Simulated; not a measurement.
The parent structure is HfN in the rock salt structure (space group Fm-3m, No. 225; a = 4.548 Å; relaxed with 0.1 eV smearing). Axes: x, y, z lie along the cube axes.

Level of theory: Kohn–Sham DFT with the PBE functional, run with PAW and 420 eV plane waves, no spin-orbit coupling.

It is then changed as follows: tensile biaxial strain of 3.00 % in the plane normal to [001], as in epitaxy on a mismatched substrate; the out-of-plane cell vector and the atoms relax.

Estimate the effect on the ratio −ε⊥/ε∥ and in-plane stress.

The ratio −ε⊥/ε∥ comes out as 0.37; the mean in-plane stress (compression positive) comes out as -15.7 GPa.

Whether these cells are dynamically stable was not tested. All final runs are without spin polarisation. An odd electron count without spin: HfN.
